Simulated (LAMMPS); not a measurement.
System: a symmetric tilt boundary about [111] in Cu (fcc), boundary plane (4-51) of one grain on (5-4-1) of the other.

Method: classical force field (static), pair style eam/alloy, file Cu_mishin1.eam.alloy (LAMMPS).

Starting crystal:

```
Cu
1.0
    3.61493     0.00000     0.00000
    0.00000     3.61493     0.00000
    0.00000     0.00000     3.61493
Cu
4
Cartesian
  0.00000   0.00000   0.00000
  0.00000   1.80746   1.80746
  1.80746   0.00000   1.80746
  1.80746   1.80746   0.00000
```

Problem. Give the disorientation (full cubic symmetry), the excess volume, the boundary energy (lowest found), the largest excess energy of an atom as this potential yields it.

Solution. disorientation (full cubic symmetry): 21.79 °; excess volume: 0.24 Å; boundary energy (lowest found): 0.775 J/m²; largest excess energy of an atom: 0.26 eV.
